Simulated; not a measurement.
Consider this model of molten Mo14S42. The frame is taken from the liquid, at a set temperature of 2300 K (mean kinetic temperature of the stretch 2315 K), run with the CHGNet potential and a short-range wall. The volume is set by the preparation, not predicted. It is a model cell: composition and starting density were chosen by hand, and all elements were melted together. Levels lie close to the Fermi energy in this frame, and no moments were tried. The stretch lasted under a few ps.

```
MoS3
1.0
   10.69125     0.00000     0.00000
    0.00000    10.69125     0.00000
    0.00000     0.00000    10.69125
Mo S
14 42
Direct
  0.25189   0.60384   0.53564
  0.46591   0.92856   0.05101
  0.86359   0.80255   0.88870
  0.89788   0.51712   0.99977
  0.45099   0.85736   0.28381
  0.65676   0.51495   0.14875
  0.24807   0.84186   0.43799
  0.67737   0.92594   0.72754
  0.45778   0.83306   0.55496
  0.96396   0.23405   0.42570
  0.83836   0.07876   0.80568
  0.00092   0.33559   0.14992
  0.77530   0.36002   0.31894
  0.48518   0.62677   0.96638
  0.52419   0.03459   0.61904
  0.88107   0.51125   0.23268
  0.01393   0.64522   0.82129
  0.02784   0.77156   0.32951
  0.65398   0.83126   0.46189
  0.42311   0.46046   0.55705
  0.78554   0.30509   0.05476
  0.14428   0.64620   0.34409
  0.16955   0.29791   0.33997
  0.86519   0.39145   0.51473
  0.99650   0.93958   0.98080
  0.77171   0.25866   0.71608
  0.42905   0.38889   0.91270
  0.64728   0.06050   0.90556
  0.54360   0.35420   0.35105
  0.34221   0.92784   0.85181
  0.02287   0.03488   0.71683
  0.63183   0.52563   0.37909
  0.64670   0.79754   0.89747
  0.54100   0.68347   0.69745
  0.67301   0.52309   0.94949
  0.23661   0.79486   0.64948
  0.90619   0.91122   0.66793
  0.49447   0.35214   0.06843
  0.04669   0.47511   0.55924
  0.76617   0.15311   0.36033
  0.29754   0.94720   0.17946
  0.75700   0.74024   0.60210
  0.35746   0.68181   0.38323
  0.02507   0.12681   0.22826
  0.31992   0.49173   0.70128
  0.36766   0.08489   0.93961
  0.13349   0.46671   0.00458
  0.54210   0.05331   0.22988
  0.53856   0.71155   0.15399
  0.16947   0.18495   0.50546
  0.36168   0.02817   0.42547
  0.95142   0.31598   0.80228
  0.11035   0.27257   0.98315
  0.83708   0.58806   0.77284
  0.86061   0.81753   0.08270
  0.85278   0.12241   0.03085
```

Level of theory: PBE-D3(BJ), scalar-relativistic without spin-orbit coupling (plane waves to 420 eV, PAW). Sampling: one k-point at (1/4, 1/4, 1/4); Fermi-Dirac width 0.1 eV; no spin polarisation. One k-point is coarse where levels lie close to the Fermi energy, as here: forces can move by some tenths of an eV/Å on a denser mesh.

Q: What static pressure (without the ions' kinetic part) does the frame have on this sampling and cutoff?

A: 4.13 GPa

Q: Give the DFT forces beside those of the CHGNet potential, and the mean absolute difference of the components.

A: 
| atom | Fx | Fy | Fz | Fx CHGNet | Fy CHGNet | Fz CHGNet |
|---|---|---|---|---|---|---|
| Mo1 | -1.89 | -0.70 | 1.77 | -1.36 | -0.36 | 1.28 |
| Mo2 | 1.82 | -0.28 | -0.72 | 2.18 | -0.98 | -0.90 |
| Mo3 | -0.60 | -3.41 | -5.05 | -0.66 | -2.09 | -5.11 |
| Mo4 | -0.35 | 0.23 | -1.80 | -0.81 | 0.22 | -0.53 |
| Mo5 | 0.56 | 1.07 | 2.51 | 0.34 | 0.78 | 1.58 |
| Mo6 | -0.89 | -0.60 | 1.52 | -0.58 | -0.54 | 1.13 |
| Mo7 | -4.05 | 1.52 | -1.58 | -4.28 | 1.55 | -1.63 |
| Mo8 | -0.35 | -0.61 | -1.55 | -0.35 | -1.58 | -1.45 |
| Mo9 | 0.21 | 0.58 | 0.76 | 0.31 | 0.01 | 1.48 |
| Mo10 | 2.11 | -1.76 | -1.42 | 1.60 | -0.56 | -1.38 |
| Mo11 | 0.64 | 2.64 | 2.63 | 0.25 | 1.27 | 1.25 |
| Mo12 | -0.59 | -0.53 | 1.91 | -0.92 | -0.53 | 1.67 |
| Mo13 | -2.60 | -1.21 | 1.09 | -1.52 | -1.34 | -0.16 |
| Mo14 | 0.84 | -0.08 | -1.57 | 0.92 | -0.50 | -1.65 |
| S15 | -0.03 | 0.55 | 1.22 | 0.06 | 0.06 | 0.32 |
| S16 | 2.20 | 2.54 | -1.89 | 1.06 | 2.13 | -2.42 |
| S17 | -0.17 | 0.48 | 0.76 | -0.42 | -0.25 | 0.57 |
| S18 | -3.72 | 4.40 | 0.22 | -2.71 | 4.75 | 0.20 |
| S19 | 0.23 | -0.24 | -0.83 | 0.91 | 0.30 | -0.33 |
| S20 | 0.76 | -0.62 | -1.21 | 0.61 | -0.74 | -1.14 |
| S21 | 0.23 | 1.28 | 1.20 | 0.39 | 1.16 | 1.51 |
| S22 | 2.11 | -3.33 | -0.73 | 1.99 | -4.19 | -0.52 |
| S23 | 0.33 | 0.40 | 0.37 | -0.11 | 0.09 | 0.54 |
| S24 | -1.03 | 1.62 | 0.81 | -0.11 | 1.88 | 0.33 |
| S25 | 0.88 | 0.65 | 0.60 | 0.25 | -0.17 | 0.92 |
| S26 | 0.64 | 0.76 | -0.17 | 1.06 | 0.50 | 0.97 |
| S27 | -1.27 | 2.27 | -3.15 | -1.26 | 2.04 | -3.26 |
| S28 | -2.02 | 0.08 | 0.50 | -1.52 | -0.32 | 0.65 |
| S29 | 0.81 | 0.27 | -0.80 | 0.70 | 0.39 | -0.62 |
| S30 | -0.07 | -1.28 | 0.24 | 0.04 | -1.10 | 0.37 |
| S31 | 4.73 | 3.25 | 0.00 | 4.78 | 2.39 | 0.23 |
| S32 | -0.24 | 0.10 | 0.45 | -0.19 | 0.15 | 0.24 |
| S33 | -1.63 | -0.55 | 1.20 | -1.81 | -0.60 | 1.42 |
| S34 | -0.65 | 0.02 | -0.28 | -0.66 | 0.36 | 0.65 |
| S35 | 0.06 | -0.17 | -2.64 | 0.94 | 0.07 | -2.15 |
| S36 | 0.01 | -0.12 | -0.05 | 0.26 | -0.14 | -0.18 |
| S37 | -2.26 | -3.53 | -0.88 | -2.43 | -2.08 | -0.66 |
| S38 | 1.54 | -0.64 | 4.60 | 1.64 | -0.11 | 4.25 |
| S39 | 1.22 | 0.79 | 0.24 | 0.33 | -0.47 | -0.61 |
| S40 | 0.78 | -1.38 | 0.36 | 0.76 | -1.18 | 0.38 |
| S41 | -2.55 | -0.82 | -0.88 | -2.43 | -0.51 | -0.46 |
| S42 | -0.02 | -0.79 | -0.45 | -1.13 | -0.30 | -0.73 |
| S43 | 4.68 | -1.15 | -2.51 | 4.12 | -0.51 | -1.64 |
| S44 | -0.54 | -0.17 | 0.09 | -0.43 | 0.26 | 0.29 |
| S45 | -1.21 | -0.52 | 3.20 | -1.09 | -0.40 | 2.52 |
| S46 | -0.01 | 2.29 | 0.18 | -0.35 | 1.95 | 0.16 |
| S47 | -1.00 | -0.44 | 0.84 | -0.81 | -0.51 | 0.83 |
| S48 | 1.18 | -0.73 | -1.38 | 0.55 | -0.56 | -1.35 |
| S49 | 0.66 | -0.88 | -0.84 | 0.57 | -0.33 | -0.11 |
| S50 | -0.94 | 0.36 | -0.49 | -0.74 | 0.87 | -0.43 |
| S51 | 0.12 | -1.18 | 0.34 | 0.44 | -0.97 | 0.43 |
| S52 | -1.66 | -0.61 | -0.31 | -1.93 | -0.39 | -0.63 |
| S53 | 1.50 | -0.10 | -0.74 | 1.24 | -0.13 | -0.86 |
| S54 | 0.48 | 0.27 | 0.28 | 1.10 | 0.18 | 1.04 |
| S55 | 0.55 | 0.36 | 3.71 | 0.90 | 0.86 | 3.58 |
| S56 | 0.43 | -0.37 | 0.33 | 0.29 | 0.23 | 0.12 |
(forces in eV/Å)
Mean absolute difference 0.384 eV/Å against an r.m.s. DFT component of 1.57 eV/Å.
